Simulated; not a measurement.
Take PbI2 in the CdI2 type structure (space group P-3m1, No. 164; a = 4.560 Å, c = 7.054 Å) as the base.

The change: an isotropic linear strain of +0.82 %, atoms relaxed at fixed cell.

All numbers come from r2SCAN+rVV10, no spin-orbit coupling.

Base, band edges from the VBM (valence, conduction): K -0.77, 4.54; H -0.15, 3.62; M -0.43, 3.18; L -0.76, 3.48; A 0.00, 2.58; Γ -0.80, 2.82 eV.

Give the band edges at the high-symmetry points of the new zone, measured from its valence-band maximum.


| point | valence edge (eV) | conduction edge (eV) |
|---|---|---|
| Γ | -0.70 | 2.84 |
| M | -0.38 | 3.27 |
| K | -0.63 | 4.61 |
| A | 0.00 | 2.62 |
| L | -0.67 | 3.59 |
| H | -0.08 | 3.76 |

The gap is 2.62 eV, direct at A.

With I and Pb present, leaving out spin-orbit coupling can change the band edges. Stability against distortions was not tested.
